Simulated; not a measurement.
The parent structure is KCl in the rock salt structure (space group Fm-3m, No. 225; a = 6.381 Å).

(Cell as relaxed with PBE.)

Levels (PAW): PBE (420 eV, no spin-orbit coupling); r2SCAN (500 eV, scalar-relativistic without spin-orbit coupling).

Each level relaxes its own structure.

```tsv
base	PBE	r2SCAN
volume per atom	32.48 Å³	31.14 Å³
lattice parameter a	6.381 Å	6.292 Å
band gap	5.05 eV	5.83 eV
```

One thing is altered: cell and atoms relaxed at a pressure of 10 GPa.

| quantity | PBE | r2SCAN |
|---|---|---|
| valley order (the lowest conduction-band minima on the path, energy above the VBM, named in the base's zone) | X along ⟨100⟩ 6.14 eV; Γ 6.22 eV | ___ |
| volume per atom | 24.10 Å³ | ___ |
| electron mass | 1.2 mₑ along k, 0.45 mₑ across (at X) | ___ |
| shift of the gap caused by the change | +1.09 eV | ___ |

What does r2SCAN give?


- valley order (the lowest conduction-band minima on the path, energy above the VBM, named in the base's zone), r2SCAN: X along ⟨100⟩ 6.59 eV; Γ 6.96 eV
- volume per atom, r2SCAN: 23.81 Å³
- electron mass, r2SCAN: 1.2 mₑ along k, 0.44 mₑ across (at X)
- shift of the gap caused by the change, r2SCAN: +0.76 eV

Both order the valleys alike; PBE's volume per atom lies 0.29 Å³ above r2SCAN's (1.2 %); PBE's shift of the gap caused by the change lies 0.33 eV above r2SCAN's. Neither level is exact; r2SCAN is the comparison here, not a measurement.

Load acts through the strain it causes; cell and atoms are relaxed under it. Effective masses come from finite differences of ±0.01 Å⁻¹. Along k means along the line from Γ to the band edge. No phonon test of stability was made. No other phases were tried under pressure: the crystal is kept in the rock salt structure, though real KCl changes to the CsCl structure well below 10 GPa, so these values belong to a hypothetical compressed rock salt phase.
